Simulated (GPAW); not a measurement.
## Short convergence ladders for Ca (Fm-3m, 1 atom in the cell)

```
Ca
1.0
    0.00000     2.79837     2.79837
    2.79837     0.00000     2.79837
    2.79837     2.79837     0.00000
Ca
1
Direct
  0.00000   0.00000   0.00000
```

Base method: PBEsol, GPAW PAW datasets PBEsol (made by gpaw-setup) (plane waves; GPAW).

Base settings: mode = pw; ecut = 550 eV; xc = PBEsol; kpts = 8 8 8; mesh shift (steps) = 0 0 0; occupations.name = methfessel-paxton; occupations.width = 0.1 eV; occupations.order = 0; nbands = -7; symmetry.symmorphic = false.

The count of work is k-points × plane waves × bands × iterations; it is no time. Core times come from one kind of shared machine, to one figure; runs under 30 s give none.

**The width of Fermi-Dirac smearing**

In this ladder: kpts = 13 13 13; occupations.name = fermi-dirac; occupations.order = default.

Narrow widths need finer meshes than wide ones, so the last steps can hold mesh noise.

Only quantities that move along the ladder and can be compared are tabulated; pressure and forces are left out, as mesh noise rules them at narrow widths.

```csv
occupations.width,free energy less the last step's (meV/atom),energy extrapolated to zero width less the last step's (meV/atom)
1 eV,-1803.86,-186.53
0.5 eV,-492.07,-19.67
0.3 eV,-177.70,-2.10
0.2 eV,-76.59,-1.61
0.1 eV,-16.10,-1.41
0.05 eV,0.00,0.00
```

Widest occupations.width that holds the free energy within 5 meV/atom: not settled: the last two steps still differ by 16 meV/atom, over half the tolerance, so the ladder does not show it.

Widest occupations.width that holds the energy extrapolated to zero width within 1 meV/atom: not settled: the last two steps still differ by 1.4 meV/atom, over half the tolerance, so the ladder does not show it.

The extrapolation to zero width removes most of the smearing's effect on the energy.

**The width of Methfessel-Paxton smearing**

In this ladder: kpts = 13 13 13; occupations.order = 1.

Narrow widths need finer meshes than wide ones, so the last steps can hold mesh noise.

Only quantities that move along the ladder and can be compared are tabulated; pressure and forces are left out, as mesh noise rules them at narrow widths.

| occupations.width | free energy less the last step's (meV/atom) |
|---|---|
| 1 eV | 8.29 |
| 0.5 eV | -0.99 |
| 0.3 eV | -2.49 |
| 0.2 eV | -1.18 |
| 0.1 eV | -0.02 |
| 0.05 eV | 0.00 |

Widest occupations.width that holds the free energy within 5 meV/atom of the last step, with all finer ones: 0.5 eV; the step before is off by 8.3 meV/atom.

**The mesh under tetrahedron occupations**

In this ladder: occupations.name = improved-tetrahedron-method; occupations.width = default; occupations.order = default.

Only quantities that move along the ladder and can be compared are tabulated.

| kpts | free energy less the last step's (meV/atom) | pressure (GPa) | count of work / last | core time / last (rough) |
|---|---|---|---|---|
| 4 4 4 | -30.75 | -1.58 | 0.018 | – |
| 5 5 5 | 5.77 | -1.45 | 0.024 | – |
| 7 7 7 | -2.65 | -1.37 | 0.044 | – |
| 8 8 8 | 1.92 | -1.36 | 0.070 | – |
| 10 10 10 | -1.95 | -1.32 | 0.10 | – |
| 12 12 12 | 0.89 | -1.26 | 0.16 | – |
| 15 15 15 | 0.00 | -1.22 | 0.29 | 0.4 |
| 19 19 19 | 0.35 | -1.21 | 0.49 | 0.3 |
| 24 24 24 | 0.00 | -1.19 | 1.0 | 1 |

Coarsest kpts that holds the pressure within 0.1 GPa of the last step, with all finer ones: 12 12 12, at 0.16 of the last step's count of work; the step before is off by 0.12 GPa.

Coarsest kpts that holds the free energy within 5 meV/atom of the last step, with all finer ones: 7 7 7, at 0.044 of the last step's count of work; the step before is off by 5.8 meV/atom.

On the base run: the starting cell has typed, rounded lattice constants, without a prior relaxation at this level. Its lattice was rescaled by up to half a per cent.

Left out of this page: 4 runs of the series outside the window shown, repeating another row's setting, or not comparable.
